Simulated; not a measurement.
# Response to strain in ZnGeP2

The parent structure is ZnGeP$_{2}$ in the chalcopyrite structure (space group I-42d, No. 122; a = 5.374 Å, c = 10.625 Å). Axes: x, y, z lie along a, b, c of the conventional cell.

Strains are applied to the cell and any free atomic positions relax.

Level of theory: LDA (PAW, no spin-orbit coupling).

Notes on the quantities. energy relative to the base: free energy F.

```csv
variant,energy relative to the base,shortest interatomic distance,gap character,band gap,smallest direct gap
base,0 meV/atom,2.317 Å,–,1.00 eV,1.18 eV
tensor shear ε_xz = +1.20 %,+2.4 meV/atom,2.309 Å,"indirect, Γ → k = (0.444, -0.444, 0.444) in the run's primitive reciprocal basis",0.88 eV,1.10 eV
tensor shear ε_xz = +1.60 %,+4.3 meV/atom,2.306 Å,"indirect, Γ → k = (0.444, -0.444, 0.444) in the run's primitive reciprocal basis",0.81 eV,1.07 eV
tensor shear ε_xz = +2.00 %,+6.7 meV/atom,2.304 Å,"indirect, Γ → Y₂",0.74 eV,1.03 eV
tensor shear ε_xz = +0.40 %,+0.3 meV/atom,2.314 Å,"indirect, Γ → C₂–Y₂ (67 % along)",0.99 eV,1.16 eV
tensor shear ε_xz = +0.80 %,+1.1 meV/atom,2.312 Å,"indirect, Γ → k = (0.444, -0.444, 0.444) in the run's primitive reciprocal basis",0.94 eV,1.14 eV
```

Whether these cells are dynamically stable was not tested. Labels are those of the standard path for the cell's own space group.
